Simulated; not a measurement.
Functionals compared on O on the (100) surface of silicon (p(2x2) alternately buckled dimers; a constructed slab, bottom: dihydride, held), one in a cell of 60 Å², started at the site 'bridge Si-Si (span 2.2 Å)', in the program (plane waves, PAW). The structure was relaxed with PBE; the other rows are single points on it, each with its references at the same level. Cutoff 420 eV (500 eV for r2SCAN).

Set-up: 41 atoms, 10.6 Å thick at the start with caps and adatoms under the adsorbate (thin: gaps and levels are the slab's own); mesh 3x3x1; 0.01 eV smearing; dipole correction on; 20 atoms held, the rest relaxed; symmetry of the start imposed; spin-polarised, no spin-orbit, no U, no dispersion correction. The starting moment vanished. At the end it is bonded to 2 Si. In PBE it is, or lies within 0.03 eV of, the lowest of the starts that converged. These notes are the PBE run's. r2SCAN: The program's check for a lower electronic state was not made. Adsorption energies are against ½ O2(g). A negative adsorption energy means that the adsorbate is more stable on the surface than in its reference.

| functional | adsorption energy (eV) | magnetic moment of the cell (μB) | rough cost of the single point |
|---|---|---|---|
| PBE | -3.15 | 0.00 | – |
| RPBE | -2.91 | 0.00 | about 5 core-minutes (a rough figure) |
| r2SCAN | [?] | 0.00 | very roughly 14 core-minutes |

What belongs in the gaps?


- r2SCAN, adsorption energy (eV): -3.36

The program is an electronic-structure code.
